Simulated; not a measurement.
Consider KF in the rock salt structure (space group Fm-3m, No. 225; a = 5.4207 Å). Axes: x, y, z lie along the cube axes.

Perturbation: biaxial strain +1.50 %, plane normal [001], relaxed out of plane (Cartesian); in-plane vectors clamped, the third vector and the atoms free.

Method: PBE, PAW, 420 eV (no SOC).

Q: Give the band edges at the high-symmetry points of the new zone, measured from its valence-band maximum.

A: 
```csv
point,valence edge (eV),conduction edge (eV)
Γ,0.00,5.83
X,-0.06,8.16
P,-0.21,9.52
N,-0.31,8.78
M,-0.10,8.08
S,-0.19,8.68
S₀,-0.19,8.68
R,-0.17,9.32
G,-0.17,9.32
```

The gap is 5.83 eV, direct at Γ.

Gaps are read on the SCF mesh and a high-symmetry path. No phonon test of stability was made. k-point labels follow each cell's own Brillouin zone.
